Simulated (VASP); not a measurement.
BaF2: band gap against strain

BaF2 (fluorite, Fm-3m, 19.634 Å³/atom and stress up to 0.01 GPa in the relaxed cell, cube axes along x, y and z) under an equal strain ε along x and y, with z held. PBEsol in VASP (plane waves, PAW), 600 eV, 8×8×8 Γ-centred mesh, Gaussian smearing 0.05 eV; ions are relaxed, or left where forces stay under 0.02 eV/Å, within the symmetry of each cell. Gaps are the smallest on the run's k-mesh, which can miss an edge that lies off it, without spin-orbit coupling; in all rows the valence edge lies at about 0.7 Å⁻¹ from Γ and the conduction edge at Γ.

Here s stands for strain and Eg for gap.

```csv
strain (%),gap (eV)
-3.00,?
-1.50,6.79
-1.00,6.75
-0.50,6.71
0.00,6.67
```

Fit Eg of the 4 rows that show it with a straight line. Means: s -0.75000, Eg 6.730. About the means, the sum of products is -0.10000 and the sum of squares of s is 1.2500; the slope is their ratio. Least squares gives Eg = 6.670 - 0.0800·s. Residuals (row less fit): 0.000, 0.000, 0.000, 0.000; standard error 0.000 (degrees of freedom: 2). Over these rows the gap moves by roughly -8 eV per unit strain. The zero residuals and standard error come from rounding the gaps to 0.01 eV; the unrounded gaps (6.7877 eV at -1.50 %, 6.675 eV at zero) give a somewhat shallower slope.

Problem. Estimate the missing Eg (s = -3.00); what did the run itself give?

Solution. Eg = 6.670 - 0.0800 × (-3.0) = 6.910 eV. The calculation gives 6.89 eV, 0.020 eV below the prediction (9.1 % of the range of Eg in the table). The row lies outside the fitted rows, so this is an extrapolation. Most of the difference comes from rounding the gaps to 0.01 eV, which steepens the fitted line.

Rows are the converged runs of the series near zero and its far end, less any whose ions stayed unrelaxed beside relaxed ones; series whose fitted rows scatter by over a few per cent of the range, as at a crossing or softening among them, aren't shown in this form. Most that stay on the fit to the last digits aren't either.
